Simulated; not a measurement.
The parent structure is a 16-atom supercell of NaCl in the rock salt structure (space group Fm-3m, No. 225; a = 5.608 Å) at its relaxed geometry.

The values are results of r2SCAN, no SOC, not measurements.

One neutral defect a cell, atoms relaxed at fixed cell.

One change was made to it. Results:

```json
[
 {"quantity": "largest displacement of a host atom from its site in the perfect cell", "base": "–", "after": "0.79 Å"},
 {"quantity": "pressure", "base": "0.0 GPa", "after": "1.9 GPa"}
]
```

Q: What was done to the base?
A) Cl on a Na site (antisite)
B) Li on a Na site, symmetric start
C) Cl interstitial (started 2.19 Å from the nearest host atom)
D) Na on a Cl site (antisite)
E) Eu on a Na site

A: D, Na on a Cl site (antisite). For comparison, the largest displacement of a host atom from its site in the perfect cell in the other runs: Cl interstitial (started 2.19 Å from the nearest host atom) gives 0.61 Å; Eu on a Na site gives 0.07 Å; Li on a Na site, symmetric start gives 0.07 Å; Cl on a Na site (antisite) gives 0.31 Å.

Pure NaCl is non-magnetic; the magnetic states of the defect cells are those reached from the starting moments. The state of the 4f shell was not checked for lower solutions. In so small a cell the defect repeats every few ångströms: this is an ordered compound, not a dilute defect. The mesh was chosen for an insulator and is coarse for the gapless case. Defects with a symmetric start kept the site's symmetry and may sit on a saddle; the others started slightly shaken. Starting moments died away, wholly or in part, for Na on a Cl site (antisite), where another magnetic solution may exist, and for Li on a Na site, which is closed-shell and so non-magnetic as expected. No Hubbard U is applied, and correlation can decide whether such a compound is a metal.
